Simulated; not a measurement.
A calculation on Ge (Fd-3m, No. 227, 4 atoms in the primitive cell; start COD 1563565; not the diamond phase, but a pyrochlore lattice of corner-sharing Ge tetrahedra) returned cubic lattice constant a 7.491 Å, cohesive energy 3.15 eV/atom.

Q: Which level of theory produced these numbers?
A. LDA
B. PBEsol
C. r²SCAN
D. PBE-D3(BJ)

A: C, r²SCAN

The others give: PBE-D3(BJ) 7.526 Å, 3.38 eV/atom; PBEsol 7.490 Å, 3.56 eV/atom; LDA 7.421 Å, 3.97 eV/atom.

Unless a cell is named, each level is at its own relaxed cell (LDA 25.54, PBE-D3(BJ) 26.64, PBEsol 26.26, r²SCAN 26.28 Å³/atom).

Caveats: the relaxation could not lower the start's symmetry, so the cell can be a saddle point above a distorted one (PBE-D3(BJ), PBEsol, LDA, r²SCAN). The program's density-functional and Hartree–Fock values are scalar-relativistic unless marked +SOC, with PAW data made under PBE.
